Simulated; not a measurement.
**VN: tensor shear ε_xy = −1.48 %**

Start from VN in the rock salt structure (space group Fm-3m, No. 225; a = 4.118 Å; relaxed with 0.1 eV smearing). Axes: x, y, z lie along the cube axes.

The change: tensor shear ε_xy = −1.48 % (engineering shear γ = -0.0296), atoms relaxed at fixed cell.

Calculations: plane-wave PAW DFT at the PBE level (unnamed code 420 eV), no SOC, earlier PAW set. k-mesh 24×24×24 (Γ-centred); smearing 0.1 eV (Fermi–Dirac).

```csv
quantity,base,changed,shift
volume per atom,8.73 Å³,8.73 Å³,0.00 Å³
shortest interatomic distance,2.059 Å,2.059 Å,0.000 Å
energy relative to the base (free energy F),0 meV/atom,+3.0 meV/atom,+3.0 meV/atom
"pressure (mean of the normal stresses, compression positive)",0.0 GPa,0.1 GPa,+0.1 GPa
band gap,zero,zero,–
"stress (xx, yy, zz, yz, xz, xy; compression positive)",–,"(0.2, 0.2, -0.2, 0.0, 0.0, 3.7) GPa",–
```

Cost of the whole job for the changed cell (relaxation, final SCF and bands): very roughly 60 core-seconds.

The cells carry an imposed strain or load. Whether these cells are dynamically stable was not tested. Seeded moments were not kept for the base. All final runs are without spin polarisation.
